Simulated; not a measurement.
Start from KNbO3 (space group P4mm, No. 99; a = 3.969 Å, c = 4.067 Å). Axes: x, y, z lie along a, b, c of the conventional cell.

One thing is altered: compressive biaxial strain of 1.03 % in the plane normal to [001], as in epitaxy on a mismatched substrate; the out-of-plane cell vector and the atoms relax.

Levels (PAW): PBEsol (420 eV, without spin-orbit coupling); PBEsol+SOC (420 eV, spin-orbit coupling included).

The geometry is relaxed with PBEsol.

- PBEsol gap character: indirect, A → Γ
- PBEsol lowest conduction level above the VBM at special points: Γ 1.62 eV; Z 1.72 eV; X 2.62 eV; R 4.34 eV
- PBEsol pressure: 2.56 GPa
- PBEsol smallest direct gap: 2.52 eV

Problem. What does PBEsol+SOC give at this geometry for the gap character, lowest conduction level above the VBM at special points, pressure and smallest direct gap?

Solution. The gap character stays indirect, A → Γ; the lowest conduction level above the VBM at special points goes from Γ 1.62 eV; Z 1.72 eV; X 2.62 eV; R 4.34 eV to Γ 1.62 eV; Z 1.72 eV; X 2.62 eV; R 4.32 eV; the pressure hardly moves (2.56 GPa against 2.55 GPa); the smallest direct gap drops by 0.033 eV, from 2.52 eV to 2.48 eV.

Single points use the geometry relaxed with PBEsol. Differences between runs with and without spin-orbit coupling are approximate. Whether these cells are dynamically stable was not tested. This is not the structure that KNbO3 has at room temperature and ambient pressure.
